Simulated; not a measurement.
Adsorption energy and surface dipole of Cl on the 1x1 (100) surface of rock-salt TiC (cut with top plane C + Ti), one in a 2x2 cell, started at the site 'top Ti', worked from the runs' numbers; total energies count from the potentials' own zero.

Host crystal: rock-salt TiC, a metal or without a clear band gap (PBE).

All values below come from PBE (plane waves to 420 eV, PAW).

Model: 33-atom slab, 6.6 Å thick at the start under the adsorbate (thin: gaps and levels are the slab's own), 5x5x1 mesh, Fermi-Dirac 0.1 eV, dipole correction, 16 atoms held, the rest relaxed; symmetry of the start imposed; no spin, no spin-orbit, no U, no dispersion correction. At the end it is bonded to Ti. In PBE it is, or lies within 0.03 eV of, the lowest of the starts that converged.

```csv
quantity,value
slab with the adsorbate,-45108.937 eV
"clean slab, same cell and mesh",-44028.594 eV
"reference, ½ Cl2(g)",-1079.444 eV
area of the cell,37.55 Å²
change of the step from the bottom to the top vacuum level,1.867 eV
```

What is the adsorption energy against this reference?

E(slab + adsorbate) − E(slab) − E(reference) = -0.90 eV, so in this state the adsorbate is more stable than in the reference, at a coverage of 2.66 a nm².

What dipole does adsorption add to the slab along the outward normal (Helmholtz relation, ε₀ = 0.005526 e/(V·Å))?

p = −ε₀·A·ΔV = -0.387 e·Å = -1.86 D; its negative end points to the vacuum, which raises the vacuum level.
